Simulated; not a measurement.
Start of a relaxation of (Nb,Ta)N alloy cell Nb7TaN8 (rock salt start), prepared with a machine-learned potential:

```yaml
crystal:
  lattice:
    - [0.00000, 4.44819, 4.44819]
    - [4.44819, 0.00000, 4.44819]
    - [4.44819, 4.44819, 0.00000]
  atoms:
    - { symbol: Nb, position: [0.99999, 0.00001, 0.99999] }
    - { symbol: Nb, position: [0.00002, 0.99996, 0.50006] }
    - { symbol: Nb, position: [0.99996, 0.49999, 0.00002] }
    - { symbol: Nb, position: [0.99999, 0.49995, 0.50004] }
    - { symbol: Nb, position: [0.49999, 0.99996, 0.00004] }
    - { symbol: Nb, position: [0.49996, 0.99999, 0.50002] }
    - { symbol: Ta, position: [0.50001, 0.49997, 0.00006] }
    - { symbol: Nb, position: [0.49999, 0.50000, 0.49999] }
    - { symbol: N, position: [0.25562, 0.25565, 0.24434] }
    - { symbol: N, position: [0.25005, 0.25004, 0.74997] }
    - { symbol: N, position: [0.25559, 0.74442, 0.24436] }
    - { symbol: N, position: [0.25564, 0.74437, 0.75561] }
    - { symbol: N, position: [0.74441, 0.25560, 0.24438] }
    - { symbol: N, position: [0.74436, 0.25564, 0.75559] }
    - { symbol: N, position: [0.75005, 0.75003, 0.24997] }
    - { symbol: N, position: [0.74438, 0.74442, 0.75557] }
```

Computed with PBE (plane waves to 420 eV, PAW). Scalar-relativistic, without spin–orbit coupling; the runs are not spin-polarised. Its k-point mesh 5×5×5, Fermi–Dirac width 0.05 eV.

Held fixed: nothing of the cell; free forces relaxed under 0.03 eV/Å.

Problem. What does it relax into, and how much energy is released?

Solution. The energy falls by 0.705 eV, and the end has space group Cm. The start is cubic but for tiny displacements, from which the atoms move off their symmetric sites and the cell distorts.

```yaml
crystal:
  lattice:
    - [0.00995, 4.45578, 4.41044]
    - [4.41177, 0.00926, 4.41113]
    - [4.41136, 4.45606, 0.00967]
  atoms:
    - { symbol: Nb, position: [0.00622, 0.01225, 0.97228] }
    - { symbol: Nb, position: [0.00949, 0.99911, 0.50961] }
    - { symbol: Nb, position: [0.97299, 0.51392, 0.00627] }
    - { symbol: Nb, position: [0.01225, 0.47376, 0.51207] }
    - { symbol: Nb, position: [0.51252, 0.97522, 0.01239] }
    - { symbol: Nb, position: [0.47230, 0.01233, 0.50622] }
    - { symbol: Ta, position: [0.50907, 0.49954, 0.00923] }
    - { symbol: Nb, position: [0.50625, 0.51378, 0.47303] }
    - { symbol: N, position: [0.25289, 0.25998, 0.22805] }
    - { symbol: N, position: [0.26033, 0.25587, 0.76041] }
    - { symbol: N, position: [0.23252, 0.75542, 0.24776] }
    - { symbol: N, position: [0.26090, 0.72612, 0.76082] }
    - { symbol: N, position: [0.75573, 0.23098, 0.25562] }
    - { symbol: N, position: [0.72804, 0.26013, 0.75288] }
    - { symbol: N, position: [0.76073, 0.75634, 0.26080] }
    - { symbol: N, position: [0.74776, 0.75525, 0.73257] }
```
